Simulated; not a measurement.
**I on the 1x1 (0001) surface of hexagonal WC (cut with top plane W), one in a 2x2 cell, started at the site 'hollow W-W-W'**

Host crystal: hexagonal WC, a metal or without a clear band gap (PBE).

Calculation: PBE (plane waves to 420 eV, PAW).

Set-up: 29 atoms, 8.4 Å thick at the start under the adsorbate (thin: gaps and levels are the slab's own); mesh 6x6x1; 0.1 eV smearing; dipole correction on; 12 atoms held, the rest relaxed; symmetry of the start imposed; no spin, no spin-orbit, no U, no dispersion correction. At the end it is bonded to 3 W. In PBE this state lies 0.11 eV over the lowest of the starts that converged ('over C at depth 1.4 Å').

The adsorption energy against ½ I2(g) is -216 kJ/mol, the work function of the top face is 4.15 eV and the change of the work function is -0.75 eV. The change of the step from the bottom to the top vacuum level, against the clean slab is -0.75 eV and the energy released by relaxation comes out as 0.23 eV. The height of the binding atom over the mean of the host atoms within 0.3 Å of the top one is 2.312 Å and the nearest host atoms of the binding atom is W at 2.87 Å, W at 2.87 Å, W at 2.87 Å. The largest move of a host atom comes out as 0.02 Å. The cost comes out as very roughly 5 core-minutes.

A negative adsorption energy means that the adsorbate is more stable on the surface than in its reference.
